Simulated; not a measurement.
Pair distribution function (Mo-Se) of MoSe2 (2H layers), cell Mo32Se64, started from the crystal [in the run: it stayed crystalline; mean temperature 1117 K (target 1050 K); density 6.80 g/cm³, volume +2 % from the start crystal's; under uneven stress (diagonal components 0.9 GPa apart); Γ point only, which a denser mesh shifts by -0.3 GPa in pressure and 0.04 eV/Å in forces], from MD at 1117 K. Calculation: PBE + D3(BJ), large-core Se (plane waves, PAW). Volume per atom 20.68 Å³, mean pressure 0.2 GPa.

```csv
r (Å),g(r)
1.62,0.00
1.66,0.00
1.70,0.00
1.74,0.00
1.78,0.00
1.82,0.00
1.86,0.00
1.90,0.00
1.94,0.00
1.98,0.00
2.02,0.00
2.06,0.00
2.10,0.00
2.14,0.00
2.18,0.00
2.22,0.00
2.26,0.08
2.30,0.28
2.34,0.99
2.38,2.17
2.42,4.42
2.46,6.95
2.50,8.68
2.54,9.03
2.58,8.16
2.62,6.17
2.66,4.23
2.70,2.69
2.74,1.57
2.78,0.80
2.82,0.40
2.86,0.17
2.90,0.10
2.94,0.03
2.98,0.02
3.02,0.01
3.06,0.00
3.10,0.00
3.14,0.00
3.18,0.00
3.22,0.00
3.26,0.00
3.30,0.00
3.34,0.00
3.38,0.00
3.42,0.00
3.46,0.00
3.50,0.00
3.54,0.00
3.58,0.00
3.62,0.01
3.66,0.02
3.70,0.04
3.74,0.07
3.78,0.16
3.82,0.28
3.86,0.38
3.90,0.59
3.94,0.82
3.98,1.11
4.02,1.45
4.06,1.66
4.10,1.89
4.14,2.03
4.18,1.98
4.22,1.94
4.26,1.74
4.30,1.47
4.34,1.19
4.38,0.90
4.42,0.66
4.46,0.47
4.50,0.32
4.54,0.27
4.58,0.24
4.62,0.25
4.66,0.26
4.70,0.29
4.74,0.33
4.78,0.38
4.82,0.43
4.86,0.43
4.90,0.48
4.94,0.55
4.98,0.65
5.02,0.83
5.06,1.02
5.10,1.29
5.14,1.69
5.18,2.00
```

**Question.** From these data, give where the first shell ends and the number of neighbours in it.

**Answer.** g is nil from 3.1 to 3.6 Å, so any cut there serves; 6.0 Se round each Mo and 3.0 Mo round each Se in the shell, from n = 4πρ∫r²g(r)dr.
